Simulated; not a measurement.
Consider Bi$_{2}$Se$_{3}$ in the Bi2Te3 type structure (space group R-3m, No. 166; a = 4.082 Å, c = 27.664 Å (hexagonal axes)).

The change: the layers are restacked (one layer a cell, next layer shifted by (a₁+a₂)/3, start R-3m; shifts [u, v] are in units of the layer's in-plane vectors (at 120° in hexagonal layers), while a₁, a₂ are such vectors taken at 60°) and relaxed.

Levels (PAW, earlier PAW set): PBEsol-D3(BJ) (420 eV, no SOC); r2SCAN (500 eV, no spin-orbit coupling); HSE06 (420 eV, no spin-orbit coupling); PBEsol+SOC (420 eV, noncollinear with spin-orbit coupling).

One geometry, relaxed with PBEsol-D3(BJ), under each level:

```tsv
level	band gap
PBEsol-D3(BJ)	0.40 eV
r2SCAN	0.76 eV
HSE06	0.91 eV
PBEsol+SOC	zero
```

Single points use the geometry relaxed with PBEsol-D3(BJ). The hybrid gap comes from the SCF mesh plus the semilocal run's edge points and a few special points and is an upper bound. The spin-orbit shifts are approximate. With Bi present, leaving out spin-orbit coupling can change the band edges. Stability against distortions was not tested. The runs without spin-orbit coupling are not spin-polarised. Gaps under 0.05 eV, about the width of the smearing, are given as zero. A zero or small gap of Bi2Se3 can be the functional's error rather than a property of the material.
